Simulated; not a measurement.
# A computed series for TlBiS2: response to strain

Base system: TlBiS₂ (space group R-3m, No. 166; a = 4.1572 Å, c = 22.3342 Å (hexagonal axes)).

Strains are applied to the cell and any free atomic positions relax.

Level of theory: PBE (PAW, without spin-orbit coupling).

Notes on the quantities. pressure: mean of the normal stresses, compression positive.

| case | electron mass | band gap | pressure | hole mass | shortest interatomic distance |
|---|---|---|---|---|---|
| base | 0.21 mₑ along c, 0.15 mₑ across (at Γ) | 0.50 eV | 0.00 GPa | 0.25 mₑ along c, 0.23 mₑ across (at Γ) | 2.866 Å |
| isotropic strain −3.00 % | 0.077 mₑ along c, 0.15 mₑ across (at Γ) | 0.19 eV | 4.59 GPa | 0.080 mₑ along c, 0.14 mₑ across (at Γ) | 2.815 Å |
| isotropic strain −2.40 % | 0.11 mₑ along c, 0.15 mₑ across (at Γ) | 0.26 eV | 3.51 GPa | 0.11 mₑ along c, 0.16 mₑ across (at Γ) | 2.825 Å |
| isotropic strain −1.80 % | 0.13 mₑ along c, 0.15 mₑ across (at Γ) | 0.32 eV | 2.52 GPa | 0.14 mₑ along c, 0.17 mₑ across (at Γ) | 2.836 Å |
| isotropic strain −1.20 % | – | 0.39 eV | 1.61 GPa | 0.18 mₑ along c, 0.19 mₑ across (at Γ) | 2.846 Å |
| isotropic strain −0.60 % | 0.19 mₑ along c, 0.15 mₑ across (at Γ) | 0.44 eV | 0.77 GPa | 0.21 mₑ (at Γ) | 2.856 Å |

Spin-orbit coupling, missing from the scalar runs, can matter with Bi and Tl. Effective masses come from finite differences of ±0.01 Å⁻¹. Whether these cells are dynamically stable was not tested. A zero or small gap of TlBiS2 under isotropic strain −3.00 % and TlBiS2 under isotropic strain −2.40 % can be the functional's error rather than a property of the material.
